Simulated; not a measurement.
Start from HfO$_{2}$ in the fluorite structure (space group Fm-3m, No. 225; a = 5.044 Å). Axes: x, y, z lie along the cube axes.

Computed with plane-wave PAW DFT at the PBEsol level (unnamed code 420 eV), spin-orbit coupling left out.

Modification: biaxial strain −1.00 %, plane normal [001], relaxed out of plane (Cartesian); in-plane vectors clamped, the third vector and the atoms free.

Question: Estimate the effect on the in-plane stress.

Answer: The mean in-plane stress (compression positive) is +6.7 GPa.

No phonon test of stability was made. This is not the structure that HfO2 has at room temperature and ambient pressure.
